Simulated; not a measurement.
**Competing hops of interstitial H in orthorhombic SrSnO3, charge state +1**

Defect migration in orthorhombic SrSnO3: interstitial H, charge state +1. Calculation: PBE, PAW (plane waves to 420 eV).

Cell of 80 host sites held at the relaxed PBE lattice; one k-point at (0.250, 0.250, 0.250); Fermi-Dirac width 0.01 eV, spin-restricted; finite-size errors left in. No zero-point or tunnelling terms. The charge state is imposed; whether it is stable for some Fermi level was not computed. Sites that were not tried may lie lower.

Barriers: single points on a 2×2×2 k-point mesh shifted by half a step at the bands' geometries.

```csv
Route,Start site over the lowest site run (eV),Hop (Å),Forward barrier (eV),Backward barrier (eV),Neighbours at the start,Neighbours at the saddle,Saddle order,"Forward, on the band's own sampling (eV)"
H moves alone to another site,0.05,1.32,0.36,0.35,"O at 0.99, O at 1.94 Å","O at 1.20, O at 1.29; Sn at 2.12 Å",not checked,0.36
H moves alone to another site,0.00,1.43,0.47,0.42,"O at 0.99, O at 2.02 Å","O at 1.21, O at 1.29; Sn at 2.10 Å",not checked,0.47
"several atoms move together, H the farthest",0.00,2.15,0.59,0.53,"O at 0.99, O at 2.02 Å",O at 0.96; Sr at 2.19 Å,"not checked, on a symmetry element",0.59
```

Paths come from CI-NEB runs. Of the routes that converged and passed our checks, the lowest saddle point lies 0.41 eV above the lowest of the sites run (H moves alone to another site); other sites, such as split forms, and other routes may lie lower. A band can be held on a symmetry element, so unchecked saddle points there may be too high. A further band (H moves alone to another site, 2.88 Å) gave 0.54 eV forward on its own sampling, 0.59 eV above the lowest site run, but a shoulder points to a second hump between its images, so it is not taken as a result.
